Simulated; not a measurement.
Start from BeSe in the zinc blende structure (space group F-43m, No. 216; a = 5.1289 Å).

Modification: full substitution Se → S; the structure is relaxed again.

Levels (PAW): PBEsol (420 eV, no spin-orbit coupling); r2SCAN (500 eV, no spin-orbit coupling); HSE06 (420 eV, no spin-orbit coupling).

At the geometry relaxed with PBEsol, these levels gave the following band gaps, in shuffled order: (a) 3.55 eV, (b) 2.91 eV, (c) 4.04 eV.

Problem. Match each gap to its level.

Solution. (a) r2SCAN; (b) PBEsol; (c) HSE06.

Single points use the geometry relaxed with PBEsol. The hybrid gap comes from the SCF mesh plus the semilocal run's edge points and a few special points and is an upper bound. No phonon test of stability was made.
